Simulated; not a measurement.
What electrons 2.0×10^21 cm⁻³ does to BaTiO3

The parent structure is BaTiO3 in the cubic perovskite structure (space group Pm-3m, No. 221; a = 4.019 Å).

Perturbation: 0.130 electrons added to each cell, a density of 2.0×10^21 cm⁻³, with a uniform compensating background at fixed cell and a 300 K Fermi–Dirac width.

Level of theory: PBE, without spin-orbit coupling. k-mesh 12×12×12 (Γ-centred); smearing 0.0259 eV (Fermi–Dirac).

```csv
quantity,base,changed,shift
gap between the host's bands,1.78 eV,1.95 eV,+0.16 eV
gap character,"indirect, R → Γ","indirect, R → Γ",–
Fermi level relative to the doped band's edge (positive inside the band; to 0.05 eV),–,+0.20 eV,–
```

Final structure:

```
BaTiO3
1.0
    4.01924     0.00000     0.00000
    0.00000     4.01924     0.00000
    0.00000     0.00000     4.01924
Ba Ti O
1 1 3
Direct
  0.00000   0.00000   0.00000
  0.50000   0.50000   0.50000
  0.00000   0.50000   0.50000
  0.50000   0.50000   0.00000
  0.50000   0.00000   0.50000
```
Cell charge -0.129856.

Cost of the whole job for the changed cell (relaxation, final SCF and bands): very roughly 27 core-seconds.

Carriers are added with a uniform compensating background; total energy and stress of such cells depend on the potential's zero and are not compared; many-body gap narrowing is missing at this level. No symmetry-breaking start was tried, so stability is untested. All final runs are without spin polarisation. Many cubic perovskites are stable only at high temperature; tilts and polar distortions were not tested. This is not the structure that BaTiO3 has at room temperature and ambient pressure.
